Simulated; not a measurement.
Given:

```
ScAlCO
1.0
    3.22969     0.00000     0.00000
    1.61484     2.79699     0.00000
    0.00000     0.00000    10.20556
Sc Al C O
2 2 2 2
Direct
  0.66667   0.66667   0.80411
  0.33333   0.33333   0.30411
  0.00000   0.00000   0.52071
  0.00000   0.00000   0.02071
  0.33333   0.33333   0.94184
  0.66667   0.66667   0.44184
  0.00000   0.00000   0.69665
  0.00000   0.00000   0.19665
```

No spin polarisation.

Computed with r2SCAN/PAW, scalar-relativistic without spin-orbit coupling, earlier PAW set. Settings: 12×12×4 k-points, 0.05 eV Fermi–Dirac smearing.

### Question
Predict the smallest direct gap, gap character, space group and valence-band top at Γ.

### Answer
* **Smallest direct gap**: 2.70 eV
* **Gap character**: indirect, Γ → M
* **Space group**: P6_3mc (No. 186)
* **Valence-band top at Γ (three highest levels, from the VBM)**: 0.00, 0.00, -0.17 eV

The cells carry an imposed strain or load. Whether these cells are dynamically stable was not tested. The final runs are not spin-polarised. The cell was made from ScAlCO (space group P6_3mc, No. 186; a cell from a computed database, its experimental status unchecked) by this change: biaxial strain −0.47 %, plane normal [001], relaxed out of plane.
